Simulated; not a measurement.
Start of a relaxation of La 2H (hh) (in a parent form that need not be the stable one):

```
CELL_PARAMETERS angstrom
      3.74059     0.00000     0.00000
     -1.87030     3.23945     0.00000
      0.00000     0.00000     6.10837
ATOMIC_POSITIONS crystal
  La 0.00000 0.00000 0.00000
  La 0.33333 0.66667 0.50000
```

All values below come from PBE (plane waves to 420 eV, PAW). Scalar-relativistic, without spin–orbit coupling. Its k-point mesh 21×21×11, Fermi–Dirac width 0.05 eV.

Held fixed: nothing of the cell; free forces relaxed under 0.01 eV/Å.

Problem. What does it relax into, and how much energy is released?

Solution. The energy falls by 0.002 eV, and the end has space group P6_3/mmc, which the start had and the run cannot lower.

```
CELL_PARAMETERS angstrom
      3.77613     0.00000     0.00000
     -1.88807     3.27022     0.00000
      0.00000     0.00000     6.09337
ATOMIC_POSITIONS crystal
  La 0.00000 0.00000 0.00000
  La 0.33333 0.66667 0.50000
```
